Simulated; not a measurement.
The starting structures come from a database of crystals and need not be the phases stable at ambient conditions.

Input:

```xyz
4
Lattice="1.7649 1.0190 6.7830 -1.7649 1.0190 6.7830 0.0000 -2.0379 6.7830" Properties=species:S:1:pos:R:3 pbc="T T T"
Cr     0.0000     0.0000     0.0130
Ag     0.0000     0.0000     3.1396
S      0.0000     0.0000    14.9320
S      0.0000     0.0000     5.5486
```

Space group of this cell: R3m. The cell is taken as given.

Signs of the converged moments (0: under 0.4 μB), in the order of the atoms: + 0 0 0.

Imposed collinear ferromagnetic reference state. Couplings at constrained moments on a 8×8×8 mesh. Fermi-Dirac width 0.1 eV. Tables hold the largest couplings alone.

Convention: E = −Σ J_ij e_i·e_j over ordered pairs i ≠ j of unit vectors, so each pair counts twice and J > 0 favours parallel moments.

Q: Predict the site moments and the largest exchange couplings from PBE run with an electronic-structure code.

A: Moments (μB, in spheres of 0.41 times each site's shortest bond): Cr1 2.67.

| site | partner | distance (Å) | neighbours | J (meV) |
|---|---|---|---|---|
| Cr1 | Cr1 | 3.53 | 6 | 1.47 |
| Cr1 | Cr1 | 6.11 | 6 | 0.45 |
| Cr1 | Cr1 | 7.06 | 6 | -1.37 |
| Cr1 | Cr1 | 7.08 | 6 | -0.39 |
| Cr1 | Cr1 | 7.91 | 6 | -0.29 |
| Cr1 | Cr1 | 8.66 | 12 | 0.08 |
